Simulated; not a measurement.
The starting structures come from a database of crystals and need not be the phases stable at ambient conditions.

Evanescent states of BaWO4 (I4_1/a, 12 atoms a cell, 17.0 Å³ an atom, -2 GPa at this level) along the normal of (110)

Computed with r2SCAN (plane waves, PAW).

The gap is the functional's own, uncorrected, and κ follows it; spin-orbit coupling is left out. Mid-gap means the computed energy nearest the middle.

Energies count from the valence-band top; κ is the least over a 6×6 mesh across the current.

```json
[
 {"E (eV)": "0.12", "κ (1/Å)": "0.207", "where": "Γ"},
 {"E (eV)": "0.36", "κ (1/Å)": "0.341", "where": "Γ"},
 {"E (eV)": "0.60", "κ (1/Å)": "0.419", "where": "Γ"},
 {"E (eV)": "0.84", "κ (1/Å)": "0.454", "where": "off Γ"},
 {"E (eV)": "1.08", "κ (1/Å)": "0.469", "where": "off Γ"},
 {"E (eV)": "1.32", "κ (1/Å)": "0.479", "where": "off Γ"},
 {"E (eV)": "1.56", "κ (1/Å)": "0.485", "where": "off Γ"},
 {"E (eV)": "1.80", "κ (1/Å)": "0.488", "where": "off Γ"},
 {"E (eV)": "2.04", "κ (1/Å)": "0.488", "where": "off Γ"},
 {"E (eV)": "2.28", "κ (1/Å)": "0.486", "where": "off Γ"},
 {"E (eV)": "2.52", "κ (1/Å)": "0.481", "where": "off Γ"},
 {"E (eV)": "2.76", "κ (1/Å)": "0.475", "where": "off Γ"},
 {"E (eV)": "3.00", "κ (1/Å)": "0.466", "where": "off Γ"},
 {"E (eV)": "3.24", "κ (1/Å)": "0.454", "where": "off Γ"},
 {"E (eV)": "3.48", "κ (1/Å)": "0.440", "where": "off Γ"},
 {"E (eV)": "3.72", "κ (1/Å)": "0.422", "where": "off Γ"},
 {"E (eV)": "3.96", "κ (1/Å)": "0.401", "where": "off Γ"},
 {"E (eV)": "4.20", "κ (1/Å)": "0.374", "where": "off Γ"},
 {"E (eV)": "4.44", "κ (1/Å)": "0.340", "where": "off Γ"},
 {"E (eV)": "4.68", "κ (1/Å)": "0.294", "where": "off Γ"},
 {"E (eV)": "4.92", "κ (1/Å)": "0.223", "where": "off Γ"}
]
```

Problem. How thick must the barrier be to attenuate the transmission by 10^6 when the electrodes' Fermi level lies at 4.20 eV, and what attenuation does that film give at 0.36 eV?

Solution. d = 6 ln 10 / (2 × 0.374) = 18.5 Å. At 0.36 eV it gives 6 × 0.341/0.374 = 5.5 decades.
